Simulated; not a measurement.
Defect: Ru vacancy in AlRu (Pm-3m), neutral cell. Method: PBE, PAW (plane waves to 420 eV).

54-site cell at the relaxed PBE lattice, a 2×2×2 k-point mesh shifted by half a step, smearing 0.10 eV, spin-restricted, no finite-size correction. Static, classical nuclei. Forms of the defect that were not tried may lie lower.

Barriers: single points on a 3×3×3 k-point mesh shifted by half a step at the bands' geometries (they differ from the bands' own by up to 0.09 eV, and are uncertain by about as much).

Relaxed starting cell (atoms counted from 1):

```xyz
53
Lattice="9.0150 0.0000 0.0000 0.0000 9.0150 0.0000 0.0000 0.0000 9.0150" Properties=species:S:1:pos:R:3 pbc="T T T"
Al     0.0248     0.0325     0.0393
Al     0.0247     0.0324     2.9777
Al    -0.0153    -0.0075     6.0159
Al     0.0247     2.9708     0.0393
Al     0.0247     2.9708     2.9776
Al    -0.0153     3.0108     6.0159
Al    -0.0152     6.0091    -0.0007
Al    -0.0153     6.0091     3.0177
Al     0.0157     6.0091     6.0159
Al     2.9630     0.0325     0.0393
Al     2.9630     0.0325     2.9776
Al     3.0031    -0.0075     6.0159
Al     2.9630     2.9708     0.0394
Al     2.9631     2.9708     2.9776
Al     3.0031     3.0108     6.0159
Al     3.0030     6.0091    -0.0007
Al     3.0030     6.0091     3.0177
Al     2.9721     6.0091     6.0159
Al     6.0014    -0.0075    -0.0007
Al     6.0014    -0.0075     3.0177
Al     6.0014     0.0234     6.0160
Al     6.0014     3.0108    -0.0007
Al     6.0014     3.0108     3.0176
Al     6.0014     2.9798     6.0160
Al     6.0014     6.0091     0.0302
Al     6.0014     6.0091     2.9867
Al     6.0014     6.0091     6.0160
Ru     1.4939     1.5016     4.5254
Ru     1.4939     1.5016     7.5065
Ru     1.4939     4.5185     1.5085
Ru     1.4939     4.4904     4.4972
Ru     1.4939     4.4904     7.5346
Ru     1.4939     7.4996     1.5085
Ru     1.4939     7.5278     4.4973
Ru     1.4939     7.5278     7.5346
Ru     4.5108     1.5016     1.5085
Ru     4.4827     1.5016     4.4973
Ru     4.4827     1.5016     7.5346
Ru     4.4827     4.4905     1.5085
Ru     4.5000     4.5077     4.5145
Ru     4.5000     4.5077     7.5174
Ru     4.4827     7.5278     1.5085
Ru     4.5000     7.5105     4.5145
Ru     4.5000     7.5105     7.5174
Ru     7.4919     1.5016     1.5085
Ru     7.5200     1.5016     4.4973
Ru     7.5201     1.5016     7.5346
Ru     7.5201     4.4905     1.5085
Ru     7.5028     4.5077     4.5146
Ru     7.5028     4.5077     7.5174
Ru     7.5201     7.5278     1.5085
Ru     7.5028     7.5105     4.5146
Ru     7.5028     7.5105     7.5173
```

End state 1 differs by these moves (Å; atoms that move under 0.08 Å are left out):

```csv
atom,element,Δx,Δy,Δz
29,Ru,0.00,0.00,3.03
```

**Question.** What forward and backward barriers to end state 1 does PBE, PAW give?

**Answer.** forward 1.79 eV, backward 1.79 eV; at the saddle point atom 29 has neighbours 4 Al at 2.40 Å. The saddle point's order was not checked, and it lies on a symmetry element of the cell, where a band can be held.
